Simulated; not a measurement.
The starting structures come from a database of crystals and need not be the phases stable at ambient conditions.

Inside the gap of an insulator the Bloch states are evanescent, with a wavenumber k + iκ along the transport direction.

Input:

```
CELL_PARAMETERS angstrom
      4.27660     0.00000     0.00000
     -2.13830     3.70365     0.00000
      2.13830     1.23455     3.49183
ATOMIC_POSITIONS crystal
  Sr 0.00000 0.00000 0.00000
  S  0.00000 0.50000 0.50000
```

The cell is taken as given.

Transport runs along the normal of the first two printed cell vectors, the (111) plane of the conventional cell.

No gap correction and no spin-orbit coupling; mid-gap is the computed energy nearest the middle.

Question: Compute, with r2SCAN, the band gap and the smallest decay constant κ at mid-gap.

Answer: Gap 2.93 eV on a 10×10×10 mesh; κ = 0.266 1/Å, at the zone centre.
